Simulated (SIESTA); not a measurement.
SIESTA run on Zn (P-3m1, 2 atoms in the cell): self-consistent single point.

Method: GGA PBE, numerical atomic orbitals TZP, PseudoDojo PBE standard norm-conserving potentials (rewritten from UPF to PSML) run with SIESTA 5.4.2.

```xyz
2
Lattice="1.3366 -2.3151 0.0000 1.3366 2.3151 0.0000 0.0000 0.0000 4.9748" Properties=species:S:1:pos:R:3 pbc="T T T"
Zn     1.3366     0.7717     1.2937
Zn     1.3366    -0.7717     3.7311
```

Reference input (self-consistent single point, DFT, GGA PBE, numerical atomic orbitals TZP, PseudoDojo PBE standard norm-conserving potentials (rewritten from UPF to PSML)): XC.functional = GGA; XC.authors = PBE; potentials = PseudoDojo PBE standard; PAO.BasisSize = TZP; PAO.EnergyShift = 0.01 Ry; MeshCutoff = 300 Ry; kgrid.MonkhorstPack = 8 8 4; OccupationFunction = MP; OccupationMPOrder = 0; ElectronicTemperature = 100 meV; MaxSCFIterations = 150; SCF.Mixer.Method = Broyden. This run's input differs from it in these lines:

```diff
@@ -27,5 +27,5 @@
 %block kgrid.MonkhorstPack
-    8   0   0  0.0
-    0   8   0  0.0
-    0   0   4  0.0
+   20   0   0  0.0
+    0  20   0  0.0
+    0   0  10  0.0
 %endblock kgrid.MonkhorstPack
```

Output, abridged:

```
        iscf     Eharris(eV)        E_KS(eV)     FreeEng(eV)     dDmax    Ef(eV) dHmax(eV)
   scf:    1   -11332.653576   -11356.153624   -11356.156938  1.920771  2.752833 23.754087
   scf:    2   -11379.856392   -11369.659216   -11369.662301  0.906338  1.614565 10.870283
   scf:    3   -11374.299704   -11372.569279   -11372.571962  0.379594  0.992903  1.983514
   scf:    4   -11372.566594   -11372.615089   -11372.617666  0.114327  0.732711  0.856720
   scf:    5   -11372.654104   -11372.636665   -11372.639316  0.018843  0.621387  0.439805
   [... 4 lines left out ...]
   scf:   10   -11372.642181   -11372.642181   -11372.644872  0.000033  0.609815  0.001712
   scf:   11   -11372.642181   -11372.642181   -11372.644872  0.000026  0.609764  0.001310
   scf:   12   -11372.642181   -11372.642181   -11372.644872  0.000020  0.609779  0.001004
   scf:   13   -11372.642181   -11372.642181   -11372.644872  0.000015  0.609773  0.000772
SCF Convergence by DM+H criterion
max |DM_out - DM_in|         :     0.0000145219
max |H_out - H_in|      (eV) :     0.0007715159
SCF cycle converged after 13 iterations

Using DM_out to compute the final energy and forces

siesta: E_KS(eV) =           -11372.6422

siesta: E_KS - E_eggbox =    -11372.6422

siesta: Atomic forces (eV/Ang):
     1    0.000000    0.000021   -0.041036
     2   -0.000000   -0.000015    0.052811
   Tot   -0.000000    0.000007    0.011775
   Max    0.052811
   Res    0.027304    sqrt( Sum f_i^2 / 3N )
   Max    0.052811    constrained

Stress tensor Voigt[x,y,z,yz,xz,xy] (kbar):      184.78      184.24      210.90        0.00        0.00       -0.00
(Free)E + p*V (eV/cell)   -11376.3597
Target enthalpy (eV/cell)   -11372.6449

siesta: Program's energy decomposition (eV):
siesta: FreeEng =    -11372.644872

   [... lines left out ...]
siesta: Cell volume =         30.789125 Ang**3
siesta:        -193.30796662       -195.29226704  kBar
   [... lines left out ...]
   2 20.000   2.003   1.648  -0.763   0.215   2.010   2.004   2.010   0.394
              0.312   0.394   1.789   1.867   1.813   1.867   1.789   0.035

              0.051   0.042   0.051   0.035   0.121   0.047   0.097   0.047

              0.121

mulliken: Qtot =       40.000

Mulliken Atomic Populations:
Atom #   charge [q] valence [e]  Species
     1    -0.000045   20.000045  Zn
     2     0.000045   19.999955  Zn
 Total     0.000000
```

The run converged in 13 iterations. Against the reference run the free energy goes down by 12.5 meV/atom, the pressure goes from -18.96 to -19.33 GPa and the largest force goes from 0.048 to 0.053 eV/Å.

The starting cell has typed, rounded lattice constants, without a prior relaxation at this level. Its lattice was rescaled by up to half a per cent. One atom was moved a little off its site on purpose. Values carry the incompleteness of an atom-centred basis. The cell is close to zinc's measured lattice, so the pressure of about -19 GPa mostly reflects the numerical setup (basis, potential and real-space grid), not a real strain of the metal. The forces don't sum to zero: a net 0.012 eV/Å is left along z, a numerical error larger than the change in the largest force.

Cost on one core of a shared machine: roughly 2 min.
